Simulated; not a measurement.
# Carrier doping in hypothetical P4_2/mnm BAs

The parent structure is BAs (space group P4_2/mnm, No. 136; a = 5.889 Å, c = 3.389 Å; a hypothetical phase, not in the database extracts checked).

Carriers are added with a uniform background; the cell is held fixed and the atoms relax within it; the Fermi–Dirac width is that of 300 K.

Levels (PAW): PBE (420 eV, scalar-relativistic without spin-orbit coupling); PBEsol (420 eV, scalar-relativistic without spin-orbit coupling).

The base cell above is that of PBE; each level relaxes its own structures.

| case | shift of the gap caused by the change, PBE | shift of the gap caused by the change, PBEsol |
|---|---|---|
| electrons 2.0×10^21 cm⁻³ | -0.06 eV | … |
| electrons 3.0×10^21 cm⁻³ | -0.08 eV | -0.06 eV |
| electrons 5.0×10^21 cm⁻³ | -0.12 eV | -0.09 eV |
| electrons 7.0×10^21 cm⁻³ | -0.15 eV | -0.11 eV |
| holes 2.0×10^21 cm⁻³ | +0.06 eV | +0.06 eV |
| holes 3.0×10^21 cm⁻³ | +0.08 eV | … |
| holes 5.0×10^21 cm⁻³ | +0.12 eV | … |
| holes 7.0×10^21 cm⁻³ | +0.18 eV | … |

Some entries are withheld; estimate them.


- electrons 2.0×10^21 cm⁻³, shift of the gap caused by the change, PBEsol: -0.04 eV
- holes 3.0×10^21 cm⁻³, shift of the gap caused by the change, PBEsol: +0.08 eV
- holes 5.0×10^21 cm⁻³, shift of the gap caused by the change, PBEsol: +0.12 eV
- holes 7.0×10^21 cm⁻³, shift of the gap caused by the change, PBEsol: +0.17 eV

The two levels differ by a few hundredths of an eV at most. They put the cases in the same order.

Charged cell with a jellium background: band edges are those of the host's band count, energies are not comparable with the neutral cell, and many-body gap narrowing is missing. No phonon test of stability was made.
